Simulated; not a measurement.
Step 1 of the relaxation of Si on the Al site in CuAl2 (I4/mcm), charge 0: positions (Å) and forces (eV/Å). The numbers are results of PBE, PAW (plane waves to 420 eV), not measurements. 4×4×4 shifted k-points, no spin polarisation. The relaxation began from host sites. No random moves were made, so the site's symmetry is held.

```
48
Lattice="6.0572 6.0572 0.0000 -6.0572 6.0572 0.0000 0.0000 0.0000 9.7533" Properties=species:S:1:pos:R:3:forces:R:3 pbc="T T T"
Si    -0.9597     2.0689     2.4383    0.0941    0.0941    0.0000
Al    -3.9883     5.0976     0.0000   -0.0036   -0.0036   -0.0133
Al     0.9597     2.0689     0.0000    0.0273    0.0060   -0.0512
Al    -0.9597     3.9883     0.0000    0.0060    0.0273   -0.0512
Al    -2.0689     5.0976     2.4383   -0.0180    0.0820    0.0000
Al    -3.9883     7.0169     2.4383    0.0820   -0.0180    0.0000
Al     0.9597     3.9883     2.4383   -0.2847   -0.2847    0.0000
Al    -2.0689     7.0169     0.0000    0.0089    0.0089   -0.0092
Al     2.0689     5.0976     0.0000   -0.0164   -0.0164   -0.0126
Al    -0.9597     8.1262     2.4383    0.0097    0.0097    0.0000
Al     3.9883     5.0976     2.4383   -0.0200   -0.0643    0.0000
Al     2.0689     7.0169     2.4383   -0.0643   -0.0200    0.0000
Al     0.9597     8.1262     0.0000    0.0009    0.0018    0.0067
Al    -0.9597    10.0455     0.0000    0.0018    0.0009    0.0067
Al     3.9883     7.0169     0.0000    0.0476    0.0476    0.1055
Al     0.9597    10.0455     2.4383   -0.0225   -0.0225    0.0000
Cu     0.0000     0.0000     1.2192   -0.0589    0.1446    0.0758
Cu     0.0000     0.0000     3.6575   -0.0589    0.1446   -0.0758
Cu    -3.0286     3.0286     1.2192    0.1446   -0.0589    0.0758
Cu    -3.0286     3.0286     3.6575    0.1446   -0.0589   -0.0758
Cu     3.0286     3.0286     1.2192   -0.0546   -0.0080    0.0152
Cu     3.0286     3.0286     3.6575   -0.0546   -0.0080   -0.0152
Cu     0.0000     6.0572     1.2192   -0.0080   -0.0546    0.0152
Cu     0.0000     6.0572     3.6575   -0.0080   -0.0546   -0.0152
Al    -0.9597     2.0689     7.3150    0.0211    0.0211    0.0000
Al    -3.9883     5.0976     4.8767   -0.0036   -0.0036    0.0133
Al     0.9597     2.0689     4.8767    0.0273    0.0060    0.0512
Al    -0.9597     3.9883     4.8767    0.0060    0.0273    0.0512
Al    -2.0689     5.0976     7.3150    0.0041    0.0167    0.0000
Al    -3.9883     7.0169     7.3150    0.0167    0.0041    0.0000
Al     0.9597     3.9883     7.3150   -0.0047   -0.0047    0.0000
Al    -2.0689     7.0169     4.8767    0.0089    0.0089    0.0092
Al     2.0689     5.0976     4.8767   -0.0164   -0.0164    0.0126
Al    -0.9597     8.1262     7.3150    0.0014    0.0014    0.0000
Al     3.9883     5.0976     7.3150    0.0010   -0.0370    0.0000
Al     2.0689     7.0169     7.3150   -0.0370    0.0010    0.0000
Al     0.9597     8.1262     4.8767    0.0009    0.0018   -0.0067
Al    -0.9597    10.0455     4.8767    0.0018    0.0009   -0.0067
Al     3.9883     7.0169     4.8767    0.0476    0.0476   -0.1055
Al     0.9597    10.0455     7.3150   -0.0112   -0.0112    0.0000
Cu     0.0000     0.0000     6.0958   -0.0154    0.0128   -0.0049
Cu     0.0000     0.0000     8.5342   -0.0154    0.0128    0.0049
Cu    -3.0286     3.0286     6.0958    0.0128   -0.0154   -0.0049
Cu    -3.0286     3.0286     8.5342    0.0128   -0.0154    0.0049
Cu     3.0286     3.0286     6.0958    0.0212    0.0022   -0.0003
Cu     3.0286     3.0286     8.5342    0.0212    0.0022    0.0003
Cu     0.0000     6.0572     6.0958    0.0022    0.0212   -0.0003
Cu     0.0000     6.0572     8.5342    0.0022    0.0212    0.0003
```

The cell's energy here lies 0.051 eV above the relaxed end, reached after 4 steps.
